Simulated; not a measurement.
```xyz
24
Lattice="3.4435 0.0000 0.0000 -1.7218 2.9822 0.0000 0.0000 0.0000 33.8897" Properties=species:S:1:pos:R:3 pbc="T T T"
Be     0.0000     0.0000     0.0043
S      0.0000     0.0000     2.1243
Be     0.0000     3.9763     2.8312
S      0.0000     3.9763     4.9417
Be     0.0000     1.9881     5.6464
S      0.0000     1.9881     7.7578
Be     0.0000     0.0000     8.4677
S      0.0000     0.0000    10.5888
Be     0.0000     1.9881    11.3009
S      0.0000     1.9881    13.4208
Be     0.0000     0.0000    14.1278
S      0.0000     0.0000    16.2382
Be     0.0000     3.9763    16.9430
S      0.0000     3.9763    19.0544
Be     0.0000     1.9881    19.7642
S      0.0000     1.9881    21.8854
Be     0.0000     3.9763    22.5974
S      0.0000     3.9763    24.7174
Be     0.0000     1.9881    25.4244
S      0.0000     1.9881    27.5348
Be     0.0000     0.0000    28.2396
S      0.0000     0.0000    30.3510
Be     0.0000     3.9763    31.0608
S      0.0000     3.9763    33.1819
```

Computed with PBE (plane waves to 420 eV, PAW). Scalar-relativistic, without spin–orbit coupling; PBE gaps are too small against experiment. Its k-point mesh 9×9×1, Fermi–Dirac width 0.01 eV.

Which polytype is this, and how does it compare with the cubic form?

BeS 12R (hcch), stacking ACBABACBCBAC, hexagonality 50 %, space group R3m (a stacking that need not occur in nature); +2.9 meV/atom against 3C, layer spacing over a = 0.8201 (ideal 0.8165), PBE gap 3.48 eV.
